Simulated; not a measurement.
F on the 1x1 (100) surface of rock-salt TiC (cut with top plane C + Ti), one in a 2x2 cell, started at the site 'top C'

Method: PBE (plane waves to 420 eV, PAW).

Set-up: 33 atoms, 6.6 Å thick at the start under the adsorbate (thin: gaps and levels are the slab's own); mesh 5x5x1; 0.1 eV smearing; dipole correction on; 16 atoms held, the rest relaxed; held to the start's symmetry, so lower structures may exist; no spin, no spin-orbit, no U, no dispersion correction. At the end it is bonded to C. In PBE this state lies 1.22 eV over the lowest of the starts that converged ('top Ti').

```
Property                                                                                                                 Result
--------------------------------------------------------------------------------------  ---------------------------------------
adsorption energy against ½ F2(g)                                                                                      -1.61 eV
work function of the top face                                                                                           4.77 eV
change of the work function                                                                                             0.32 eV
change of the step from the bottom to the top vacuum level, against the clean slab                                      0.32 eV
energy released by relaxation                                                                                           0.49 eV
height of the binding atom over the mean of the host atoms within 0.3 Å of the top one                                  1.687 Å
nearest host atoms of the binding atom                                                  C at 1.50 Å, Ti at 2.83 Å, Ti at 2.83 Å
largest move of a host atom                                                                                              0.14 Å
cost                                                                                              around 4 core-minutes (rough)
```

A negative adsorption energy means that the adsorbate is more stable on the surface than in its reference.
